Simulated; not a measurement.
Here is the system:

```
BeO
1.0
    2.69428     0.00000     0.00000
   -1.34714     2.33331     0.00000
    0.00000     0.00000     4.37602
Be O
2 2
Direct
  0.33333   0.66667   0.00016
  0.66667   0.33333   0.50016
  0.33333   0.66667   0.37734
  0.66667   0.33333   0.87734
```

Space group of this cell: P6_3mc, wurtzite. The cell is taken as given; by r2SCAN its mean pressure is -0.9 GPa.

The current runs along the normal of the first two printed vectors, the (001) plane. All runs by the program, plane waves and PAW, without spin-orbit coupling; the base is r2SCAN.

| run | mean pressure (GPa) | gap (eV) | mid-gap κ (1/Å) |
|---|---|---|---|
| base | -0.9 | 8.51 | 0.487 |
| all lengths scaled by 0.98 | 14.1 | ? | ? |
| all lengths scaled by 1.02 | -12.7 | ? | ? |
| lengths across the current scaled by 0.98, ions clamped | 8.8 | 8.92 | 0.485 |
| lengths across the current scaled by 1.02, ions clamped | -9.0 | 8.05 | 0.487 |
| lengths along the current scaled by 0.97, ions clamped | 6.5 | 8.79 | 0.527 |
| lengths along the current scaled by 1.03, ions clamped | -6.9 | ? | ? |

Question: Fill in the missing entries.

Answer: 
- all lengths scaled by 0.98, gap (eV): 9.20
- all lengths scaled by 0.98, mid-gap κ (1/Å): 0.511
- all lengths scaled by 1.02, gap (eV): 7.88
- all lengths scaled by 1.02, mid-gap κ (1/Å): 0.463
- lengths along the current scaled by 1.03, ions clamped, gap (eV): 8.12
- lengths along the current scaled by 1.03, ions clamped, mid-gap κ (1/Å): 0.452
